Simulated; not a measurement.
Structure of amorphous Si₂₄O₃₆N₈ (periodic cell): The frame is taken from the quench, at a set temperature of 300 K (mean kinetic temperature of the stretch 320 K), run with the CHGNet potential and a short-range wall. O and N atoms were pushed apart under 1.9 Å during the dynamics, to hinder bonds among them. The volume is set by the preparation, not predicted. It is a model cell: composition and starting density were chosen by hand, and all elements were melted together. The stretch lasted under a few ps.

```
CELL_PARAMETERS angstrom
      9.85370     0.00000     0.00000
      0.00000     9.85370     0.00000
      0.00000     0.00000     9.85370
ATOMIC_POSITIONS crystal
  Si 0.92817 0.09735 0.82995
  Si 0.85341 0.01714 0.09908
  Si 0.37828 0.52491 0.12632
  Si 0.63351 0.51926 0.12859
  Si 0.40001 0.09985 0.63864
  Si 0.64249 0.14449 0.50566
  Si 0.47632 0.31769 0.31865
  Si 0.20443 0.24796 0.81461
  Si 0.62211 0.82656 0.13566
  Si 0.77141 0.27910 0.26005
  Si 0.15934 0.00579 0.14650
  Si 0.90606 0.60515 0.58901
  Si 0.66037 0.82173 0.57997
  Si 0.50002 0.88677 0.84751
  Si 0.11927 0.56081 0.80059
  Si 0.31538 0.27581 0.08533
  Si 0.17750 0.66341 0.53695
  Si 0.47102 0.66537 0.38394
  Si 0.96609 0.89342 0.57193
  Si 0.50884 0.95630 0.37627
  Si 0.86225 0.31105 0.64676
  Si 0.27366 0.76096 0.98129
  Si 0.31791 0.10178 0.36083
  Si 0.96435 0.17364 0.45824
  O  0.85500 0.24632 0.79886
  O  0.19444 0.17081 0.13103
  O  0.38903 0.76591 0.86457
  O  0.32941 0.68198 0.12025
  O  0.46397 0.06121 0.26307
  O  0.98497 0.01481 0.44983
  O  0.08714 0.14054 0.87122
  O  0.78264 0.15518 0.15181
  O  0.76282 0.90600 0.17513
  O  0.21209 0.97980 0.30392
  O  0.13751 0.39750 0.83001
  O  0.92430 0.26937 0.33200
  O  0.50149 0.49811 0.02031
  O  0.46634 0.27382 0.15996
  O  0.41937 0.02322 0.79196
  O  0.23002 0.92015 0.02113
  O  0.57235 0.91732 0.99723
  O  0.96538 0.59108 0.75076
  O  0.66208 0.67741 0.08776
  O  0.24894 0.42074 0.12581
  O  0.62197 0.84791 0.74203
  O  0.26511 0.19661 0.66520
  O  0.81200 0.45945 0.59417
  O  0.54167 0.19724 0.62426
  O  0.22096 0.58433 0.67177
  O  0.30277 0.66345 0.43399
  O  0.11614 0.82070 0.57067
  O  0.92727 0.99429 0.69810
  O  0.56452 0.69232 0.52361
  O  0.85098 0.00841 0.93951
  O  0.03516 0.58474 0.48071
  O  0.01597 0.27774 0.58496
  O  0.14658 0.66929 0.92127
  O  0.80256 0.18188 0.55268
  O  0.00319 0.97037 0.15181
  O  0.33104 0.25529 0.92110
  N  0.64573 0.96936 0.48967
  N  0.32540 0.26247 0.38122
  N  0.38742 0.99830 0.50123
  N  0.63896 0.25024 0.37124
  N  0.83836 0.76731 0.56637
  N  0.48354 0.51899 0.27512
  N  0.75206 0.42363 0.18139
  N  0.52407 0.80516 0.28904
```

Computed with PBE, scalar-relativistic without spin-orbit coupling (plane waves to 420 eV, PAW). Sampling: the zone centre alone; Fermi-Dirac width 0.02 eV; no spin polarisation.

### Question
What static pressure (without the ions' kinetic part) does the frame have on this sampling and cutoff?

### Answer
1.08 GPa

### Question
Which atoms bear the largest forces, and how large is the r.m.s. force component?

### Answer
Si23 (3.07 eV/Å along [0.21, -0.98, 0.03]), Si2 (2.77 eV/Å along [-0.21, 0.06, 0.98]), Si20 (2.74 eV/Å along [0.12, -0.86, 0.50]), N62 (2.61 eV/Å along [0.20, 0.93, 0.31]), Si24 (2.61 eV/Å along [-0.40, 0.79, 0.46]), O38 (2.56 eV/Å along [-0.22, 0.19, -0.96]), Si1 (2.55 eV/Å along [0.81, 0.21, -0.55]), Si5 (2.33 eV/Å along [0.07, 0.15, 0.99]). The r.m.s. component is 0.85 eV/Å.
